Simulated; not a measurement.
Take SiS2 (space group I-42d, No. 122; a = 5.652 Å, c = 8.719 Å) as the base.

(Cell as relaxed with PBE.)

Levels (PAW, earlier PAW set): PBE (420 eV, no spin-orbit coupling); r2SCAN (500 eV, without spin-orbit coupling).

Each level relaxes its own structure.

```json
[
 {"base": "volume per atom", "PBE": "23.21 Å³", "r2SCAN": "22.37 Å³"},
 {"base": "lattice parameter a", "PBE": "5.652 Å", "r2SCAN": "5.556 Å"},
 {"base": "band gap", "PBE": "3.27 eV", "r2SCAN": "3.54 eV"}
]
```

It is then changed as follows: cell and atoms relaxed at a pressure of 7.5 GPa.

| quantity | PBE | r2SCAN |
|---|---|---|
| c/a ratio | 1.788 | [?] |
| shift of the gap caused by the change | -1.00 eV | [?] |
| smallest direct gap | 2.29 eV | [?] |

Q: Predict the r2SCAN column.

A: 
- c/a ratio, r2SCAN: 1.805
- shift of the gap caused by the change, r2SCAN: -0.90 eV
- smallest direct gap, r2SCAN: 2.69 eV

PBE's c/a ratio lies 0.017 below r2SCAN's; PBE's shift of the gap caused by the change lies 0.107 eV below r2SCAN's; PBE's smallest direct gap lies 0.40 eV below r2SCAN's. Neither level is exact; r2SCAN is the comparison here, not a measurement.

Load acts through the strain it causes; cell and atoms are relaxed under it. No phonon test of stability was made. Competing high-pressure phases were not computed.
